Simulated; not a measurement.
Habitual settings against a tight run: Nb5Sb4 (I4/m, 9 atoms in the cell)

Self-consistent single point.

```
Nb5Sb4
1.0
   -5.21349     5.21349     1.69507
    5.21349    -5.21349     1.69507
    5.21349     5.21349    -1.69507
Nb Sb
5 4
Direct
  0.04619   0.65565   0.70184
  0.95381   0.34435   0.29816
  0.65565   0.95381   0.60946
  0.34435   0.04619   0.39054
  0.00000   0.00000   0.00000
  0.36468   0.32220   0.68688
  0.63532   0.67780   0.31312
  0.32220   0.63532   0.95752
  0.67780   0.36468   0.04248
```

Method of the run: PBEsol, default PAW files made with PBE (plane waves).

Base settings: basis.ecutwfc = 30.9 Ry; kpoints.mp_grid.grid = 5 5 5; hamiltonian.xc = pbesol; hamiltonian.pseudopotentials = {kind: paw} (the program's default PAW files); scf.occupations.method = cold; scf.occupations.width = 0.0037 Ry.

Tight run (finer mesh or higher cutoff; not a proven limit): basis.ecutwfc: 30.9 Ry → 43.4 Ry; kpoints.mp_grid.grid: 5 5 5 → 7 7 7; scf.convergence.dr2_threshold: default (1e-07 eV) → 1e-09 eV. It gave Fermi level (on the code's own zero) 15.75 eV; pressure -5.34 GPa; largest force (vector length) 0.177 eV/Å.

Quick runs, as changes from the base:
- A: the base itself
- B: basis.ecutwfc: 30.9 Ry → 21.7 Ry; kpoints.mp_grid.grid: 5 5 5 → 4 4 4; scf.convergence.dr2_threshold: default (1e-07 eV) → 0.001 eV
- C: basis.ecutwfc: 30.9 Ry → 18.4 Ry; kpoints.mp_grid.grid: 5 5 5 → 6 6 6; hamiltonian.xc: pbesol → lda; scf.occupations.width: 0.0037 Ry → 0.01 Ry; kpoints.mp_grid.shift: default → 0.5 0.5 0.5 [LDA (PW92)]
- D: basis.ecutwfc: 30.9 Ry → 18.4 Ry; kpoints.mp_grid.grid: 5 5 5 → 3 3 3; scf.occupations.width: 0.0037 Ry → 0.0147 Ry
- E: basis.ecutwfc: 30.9 Ry → 18.4 Ry; kpoints.mp_grid.grid: 5 5 5 → 1 1 1; scf.occupations.width: 0.0037 Ry → 0.0367 Ry

Energies are extrapolated to zero smearing width, which holds to low order in the width alone.

Dashes: energy of C, another energy zero.

† marks runs with another functional, U, potentials or spin treatment: their distance from the tight run is not a convergence error alone.

The count of work is k-points × plane waves × bands × iterations; it is no time. 

Pressures in the table are the program's without its Pulay estimate, at a fixed set of plane waves; the tight run's value above holds the estimate.

The starting cell comes from a database of computed structures (which also holds hypothetical and non-ambient phases and stackings), without a prior relaxation at this level. Its lattice was rescaled by a random factor within 2.5 % of one. Spin polarisation is off. In the base run, with a pressure of about -5 GPa the cell is away from its equilibrium volume at this level. Without a gap this mesh is coarse (it stands for a supercell whose shortest vector is 17 Å).

| run | energy less tight (meV/atom) | pressure less tight (GPa) | largest miss in a force vector (eV/Å) | count of work / tight |
|---|---|---|---|---|
| A | 0.0 | -0.12 | 0.066 | 0.19 |
| B | 87.8 | -6.32 | 0.126 | 0.043 |
| C† | – | -41.68 | 0.148 | 0.14 |
| D | 665.7 | -38.47 | 0.256 | 0.025 |
| E | 1251.1 | -39.03 | 1.615 | 0.0048 |

Among the runs at the tight run's level, the energy misses run from 0.0 to 1251.1 meV/atom.

Left out of this page: 1 run of the series outside the window shown, repeating another row's setting, or not comparable.

Keys are those of the program.
